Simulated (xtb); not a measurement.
xtb 6.7.1, GFN1-xTB: Si(H)2(NEt2)2 cation (CCN(CC)[SiH2]N(CC)CC), charge +1, multiplicity 2, 33 atoms. The geometry is a generated start, not checked to be a minimum at this level.

```yaml
method: GFN1-xTB
"--acc": 1 (default)
"--etemp (K)": 300 (default)
detailed input (--input): "none: ANC optimiser, Lindh (1995) Hessian, microcycle=20, maxdispl=1.0, hlow=0.01 (default)"
basis_functions: 94
valence_electrons: 67
```

Charge 1 and multiplicity 2 are set for this test and not shown to be the ground state. GFN-xTB has no spin term: --uhf 1 sets the occupations alone.

The structure is relaxed from this start with --opt LEVEL for the levels crude, sloppy, loose, lax, normal, tight, vtight, extreme, once each. Up to the end of the extreme run atoms move by at most 1.2 Å along an axis.

Problem. Which level is enough to come within 5 meV of the tightest end point?

Solution. normal: 56 cycles against 152, ending 1.4 meV above.

| level | cycles | energy above the extreme run (meV) | gradient norm (eV/Å) |
|---|---|---|---|
| crude | 4 | 71 | 0.21 |
| sloppy | 11 | 40 | 0.18 |
| loose | 13 | 36 | 0.20 |
| lax | 18 | 32 | 0.10 |
| normal | 56 | 1.4 | 0.031 |
| tight | 68 | 0.79 | 0.0059 |
| vtight | 94 | 0.28 | 0.0027 |
| extreme | 152 | — | 0.0020 |
